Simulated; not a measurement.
The reference is ZnS in the zinc blende structure (space group F-43m, No. 216; a = 5.4434 Å). Axes: x, y, z lie along the cube axes.

The values are results of PBE, PAW, 420 eV (without spin-orbit coupling), not measurements.

For the base:

The valence-band top at Γ is 0.00, 0.00, 0.00 eV.

The change: the cell is compressed by 1.70 % along y with no lateral relaxation; the atoms relax in the strained cell.

Q: What happens to the energy relative to the base and valence-band top at Γ?

A: The energy goes up by 1.8 meV/atom; the valence-band top at Γ (three highest levels, from the VBM) changes from 0.00, 0.00, 0.00 eV to 0.00, -0.06, -0.06 eV.

The levels and masses belong to the bands next to the band gap. No phonon test of stability was made.
